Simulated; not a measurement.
Functionals compared on CO on the 1x1 (0001) surface of corundum (cut with top plane Al), one in a 1x1 cell, started at the site 'bridge O-O (span 2.6 Å)', in the program (plane waves, PAW). The structure was relaxed with PBE; the other rows are single points on it, each with its references at the same level. Cutoff 420 eV (500 eV for r2SCAN). HSE06 used the coarser mesh 4x4x1.

Host crystal: corundum, with a band gap (PBE, scalar-relativistic without spin-orbit coupling).

Model: 22-atom slab, 6.7 Å thick at the start under the adsorbate (thin, and its bottom Al face is held in an inward-relaxed position, with Al almost level with the O layer; surface states can narrow the gap and set the highest filled level: gaps and levels are the slab's own), 6x6x1 mesh, Fermi-Dirac 0.01 eV, dipole correction, 9 atoms held, the rest relaxed; no symmetry held; no spin, no spin-orbit, no U, no dispersion correction. At the end it is bonded to Al. In PBE it is, or lies within 0.03 eV of, the lowest of the starts that converged. These notes are the PBE run's. Adsorption energies are against CO(g). A negative adsorption energy means that the adsorbate is more stable on the surface than in its reference.

A dash marks a value that is undefined for that row or was read on another mesh.

| functional | adsorption energy (eV) | gap of the slab on its k-mesh (eV) | highest filled level below the top vacuum level (eV) | rough cost of the single point |
|---|---|---|---|---|
| PBE | -0.44 | 2.29 | 4.82 | – |
| RPBE | -0.29 | 2.27 | 4.69 | around 100 core-seconds (rough) |
| r2SCAN | … | … | … | roughly 2.7 core-minutes |
| HSE06 | -0.39 | – | – | around 21 core-minutes (rough) |

Task: Complete the blanks.

Result: 
- r2SCAN, adsorption energy (eV): -0.52
- r2SCAN, gap of the slab on its k-mesh (eV): 2.74
- r2SCAN, highest filled level below the top vacuum level (eV): 5.10

The program is an electronic-structure code.
